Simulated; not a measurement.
Arrangements of (Al,Ge)(As,Ge) (zinc blende start, 16 atoms, Al 0.500, Ge 0.500, As 0.500, Ge 0.500; order is counted within each sublattice, 0 as in a random alloy, negative favours unlike neighbours; against end members of that type):

A. P1 cell, first-shell order -0.17
B. R3m cell, first-shell order 0.00, second-shell order -1.00 (not random)
C. P222_1 cell, first-shell order -0.33

Calculation: PBE (plane waves to 420 eV, PAW). Scalar-relativistic, without spin–orbit coupling; PBE gaps are too small against experiment.

**Question.** Order them by mixing enthalpy (per cation–anion pair, that is per two atoms), lowest first. The order within each sublattice doesn't fix how many Al–Ge and Ge–As bonds replace Al–As and Ge–Ge ones, on which the enthalpy also depends, so the ranking holds for these particular cells and not for every cell with the same order figures.

**Answer.** B (233 meV/pair), C (299 meV/pair), A (366 meV/pair)
